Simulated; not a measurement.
Functionals compared on a constructed model of the (111) surface of silicon, 2x2 Si adatom at H3 (bottom of the slab: 4 F on 4 bottom sites), in the program (plane waves, PAW). The structure was relaxed with PBE; the other rows are single points on it. Cutoff 420 eV (500 eV for r2SCAN).

Model: 37-atom slab, 12.8 Å thick at the start with caps and adatoms (thin: gaps and levels are the slab's own), 4x4x1 mesh, Fermi-Dirac 0.025 eV, dipole correction, 8 atoms held, the rest relaxed; held to the start's symmetry, so lower structures may exist; no spin (no spin-polarised run to compare, though such a face may carry moments), no spin-orbit, no U. The slab shows no gap over 0.04 eV on its mesh. In PBE it lies 0.09 eV a 1x1 cell over the lowest computed structure of the same composition (2x2 Si adatom at T4). These notes are the PBE run's.

```csv
functional,work function of the top face (eV),rough cost of the single point
PBE,4.81,–
r2SCAN,[?],roughly 2.5 core-minutes
```

Question: What belongs in the gaps?

Answer: 
- r2SCAN, work function of the top face (eV): 4.94

The program is a quantum-chemistry and plane-wave code.
